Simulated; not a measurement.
Take Co₇W₆ (space group R-3m, No. 166; a = 4.697 Å, c = 25.295 Å (hexagonal axes); ferromagnetic; the μ phase of the Co–W system) as the base.

Calculations: PBEsol (PAW; 420 eV plane waves; no spin-orbit coupling).

One change was made to it. Results:

| quantity | base | after |
|---|---|---|
| magnetic state | ferromagnetic | ferromagnetic |
| lattice parameter a | 4.697 Å | 4.673 Å |
| c/a ratio | 5.385 | 5.387 |

What was done to the base?
A) pressure 1.5 GPa
B) pressure 0.7 GPa
C) pressure 5 GPa

C, pressure 5 GPa. For comparison, the lattice parameter a in the other runs: pressure 0.7 GPa gives 4.694 Å; pressure 1.5 GPa gives 4.690 Å.

The magnetic state is the one reached from the starting moments; the real material's order can differ, and small cells can't hold many antiferromagnetic ones. Load acts through the strain it causes; cell and atoms are relaxed under it. Stability against distortions was not tested. Competing high-pressure phases were not computed. Starting moments died away, wholly or in part, for the base; another magnetic solution may exist.
